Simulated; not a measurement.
A 55-atom cell of H interstitial in bcc Mo, charge 0, off equilibrium (a step of a relaxation). All values below come from PBE, PAW (plane waves to 420 eV). 4×4×4 shifted k-points, no spin polarisation. The relaxation began from host sites. No random moves were made, so the site's symmetry is held. Other starts of this defect can end lower.

```
55
Lattice="9.482 0.000 0.000 0.000 9.482 0.000 0.000 0.000 9.482" Properties=species:S:1:pos:R:3 pbc="T T T"
Mo     0.000     0.000     0.000
Mo     1.580     1.580     1.580
Mo     0.000     0.000     3.161
Mo     1.580     1.580     4.741
Mo     0.000     0.000     6.322
Mo     1.580     1.580     7.902
Mo     0.000     3.161     0.000
Mo     1.580     4.741     1.580
Mo     0.000     3.161     3.161
Mo     1.580     4.741     4.741
Mo     0.000     3.161     6.322
Mo     1.580     4.741     7.902
Mo     0.000     6.322     0.000
Mo     1.580     7.902     1.580
Mo     0.000     6.322     3.161
Mo     1.580     7.902     4.741
Mo     0.000     6.322     6.322
Mo     1.580     7.902     7.902
Mo     3.161     0.000     0.000
Mo     4.741     1.580     1.580
Mo     3.161     0.000     3.161
Mo     4.741     1.580     4.741
Mo     3.161     0.000     6.322
Mo     4.741     1.580     7.902
Mo     3.161     3.161     0.000
Mo     4.741     4.741     1.580
Mo     3.161     3.161     3.161
Mo     4.741     4.741     4.741
Mo     3.161     3.161     6.322
Mo     4.741     4.741     7.902
Mo     3.161     6.322     0.000
Mo     4.741     7.902     1.580
Mo     3.161     6.322     3.161
Mo     4.741     7.902     4.741
Mo     3.161     6.322     6.322
Mo     4.741     7.902     7.902
Mo     6.322     0.000     0.000
Mo     7.902     1.580     1.580
Mo     6.322     0.000     3.161
Mo     7.902     1.580     4.741
Mo     6.322     0.000     6.322
Mo     7.902     1.580     7.902
Mo     6.322     3.161     0.000
Mo     7.902     4.741     1.580
Mo     6.322     3.161     3.161
Mo     7.902     4.741     4.741
Mo     6.322     3.161     6.322
Mo     7.902     4.741     7.902
Mo     6.322     6.322     0.000
Mo     7.902     7.902     1.580
Mo     6.322     6.322     3.161
Mo     7.902     7.902     4.741
Mo     6.322     6.322     6.322
Mo     7.902     7.902     7.902
H      1.580     1.580     0.000
```

### Question
Which atoms (counted from 1) feel the largest forces, and how much energy is released by the end of this relaxation?

### Answer

```csv
atom,Fx,Fy,Fz,size (eV/Å)
Mo2,0.00,0.00,3.92,3.92
Mo6,0.00,0.00,-3.92,3.92
Mo7,-0.40,0.40,0.00,0.57
Mo1,-0.40,-0.40,0.00,0.57
Mo25,0.40,0.40,0.00,0.57
Mo19,0.40,-0.40,0.00,0.57
```
Relaxation lowers the energy by 0.61 eV.
